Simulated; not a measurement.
## A constructed model of the (110) surface of bcc W, a layer of Pt in place of the second plane (bottom of the slab: a bare face, its two planes held)

Level of theory: PBE (plane waves to 420 eV, PAW).

Set-up: 6 atoms, 10.9 Å thick at the start with caps and adatoms (thin: gaps and levels are the slab's own); mesh 14x14x1; 0.1 eV smearing; dipole correction on; 2 atoms held, the rest relaxed; symmetry of the start imposed; no spin, no spin-orbit, no U. In PBE it lies 0.21 eV a 1x1 cell over the lowest computed structure of the same composition (a layer of Pt in place of the third plane).

- work function of the top face: 5.40 eV
- energy released by relaxation: 0.18 eV
- cost: around 2.4 core-minutes (rough)
